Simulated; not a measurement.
Start from PtSe₂ in the CdI2 type structure (space group P-3m1, No. 164; a = 3.739 Å, c = 4.630 Å; layered).

All numbers come from PBEsol-D3(BJ), PAW, 420 eV (scalar-relativistic without spin-orbit coupling).

Free-standing slabs (3 atom(s) a layer) normal to the stacking axis with 15 Å of vacuum; in-plane cell relaxed.

One change was made to it. Results:

The band gap becomes 0.15 eV (base: zero); the excess energy per area of both faces (slab less bulk energy over the cell's area: twice a surface energy) amounts to 1.2 J/m² (uncertain by up to 0.08 J/m²); the shortest interatomic distance shrinks by 1.41 pm, from 250.0 pm to 248.5 pm.

Task: Which change produced these results?
A) 1 layer
B) 3 layers
C) 2 layers

Result: C, 2 layers. For comparison, the band gap in the other runs: 1 layer gives 1.36 eV; 3 layers gives zero.

Slab and bulk use different k-meshes, which limits the precision of the excess energy. With Pt present, leaving out spin-orbit coupling can change the band edges. Whether these cells are dynamically stable was not tested. The final runs are not spin-polarised. A zero or small gap of PtSe2 can be the functional's error rather than a property of the material.
